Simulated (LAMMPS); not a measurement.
Simulation of a wire of HgSe (zinc blende), 30 Å across along [111] of the conventional cell, 2286 atoms, pulled at 1e+09 /s and 300 K to an engineering strain of 0.35.

All values are model results, not measurements: classical MD, pair style sw, file CdTeZnSeHgS0.sw, run in LAMMPS.

**Question.** Estimate the largest stress, the mean stress over the last third, the Young's modulus (slope to 2 % strain) for this model.

**Answer.** largest stress: 4.1 GPa; mean stress over the last third: 0.28 GPa; Young's modulus (slope to 2 % strain): 48 GPa.
